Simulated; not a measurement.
**PBE against r2SCAN: GaN, Ga → Ge**

Base system: GaN in the wurtzite structure (space group P6_3mc, No. 186; a = 3.2186 Å, c = 5.2435 Å).

(Cell as relaxed with PBE.)

Levels (PAW, earlier PAW set): PBE (420 eV, scalar-relativistic without spin-orbit coupling); r2SCAN (500 eV, no spin-orbit coupling).

Each level relaxes its own structure.

```tsv
base	PBE	r2SCAN
volume per atom	11.76 Å³	11.37 Å³
lattice parameter a	3.219 Å	3.183 Å
band gap	1.71 eV	2.35 eV
```

Perturbation: Ge takes the place of Ga on all its sites, then cell and atoms are relaxed.

```
quantity              PBE    r2SCAN
---------------  --------  --------
volume per atom  13.79 Å³  13.48 Å³
c/a ratio           2.127     2.181
band gap             zero      zero
```

PBE's volume per atom lies 0.304 Å³ above r2SCAN's (2.3 %); PBE's c/a ratio lies 0.054 below r2SCAN's; the two agree on the band gap. Neither level is exact; r2SCAN is the comparison here, not a measurement.

No phonon test of stability was made. As relaxed here, GeN is a hypothetical phase, not in the database extracts checked. All final runs are without spin polarisation. GeN changed shape or symmetry markedly on relaxing and may have left the parent's structure type.
